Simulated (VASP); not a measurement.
## BaHfO3: band gap against strain

BaHfO3 (cubic perovskite, Pm-3m, 14.833 Å³/atom and stress up to 0.20 GPa in the relaxed cell, cube axes along x, y and z) under an equal strain ε along all three axes. PBE in VASP (plane waves, PAW), 600 eV, 8×8×8 Γ-centred mesh, Gaussian smearing 0.05 eV; ions are relaxed, or left where forces stay under 0.02 eV/Å, within the symmetry of each cell. Gaps are the smallest on the run's k-mesh, which can miss an edge that lies off it, without spin-orbit coupling; in all rows the valence edge lies at about 1.3 Å⁻¹ from Γ and the conduction edge at Γ.

Here s stands for strain and Eg for gap.

```
strain (%)  gap (eV)
----------  --------
-3.00              ?
-1.50           3.63
-1.00           3.60
-0.50           3.57
0.00            3.54
0.50            3.51
1.00            3.48
1.50            3.45
```

Problem. Using a straight line, estimate the missing Eg at s = -3.00 from the other rows, showing the fit.

Solution. Means: s 0, Eg 3.540. About the means, the sum of products is -0.42000 and the sum of squares of s is 7.0000; the slope is their ratio. Least squares gives Eg = 3.540 - 0.0600·s. Residuals (row less fit): 0.000, 0.000, 0.000, 0.000, 0.000, 0.000, 0.000; standard error 0.000 (degrees of freedom: 5). Over these rows the gap moves by -6.0 eV per unit strain, or -2.0 eV per unit of ln V. At the withheld row, Eg = 3.540 - 0.0600 × (-3.0) = 3.720 eV. The calculation gives 3.71 eV, 0.010 eV below the prediction (3.8 % of the range of Eg with this row included). The row lies outside the fitted rows, so this is an extrapolation. The scatter of the fitted rows lies at the last printed digit.

The primitive cell can neither tilt nor turn polar against its symmetry, as such crystals can under strain. Other structures, which can take over under pressure, weren't tried. Spin-orbit coupling is left out, which can shift this property for BaHfO3. Rows are the converged runs of the series near zero and its far end, less any whose ions stayed unrelaxed beside relaxed ones; series whose fitted rows scatter by over a few per cent of the range, as at a crossing or softening among them, aren't shown in this form. Most that stay on the fit to the last digits aren't either.
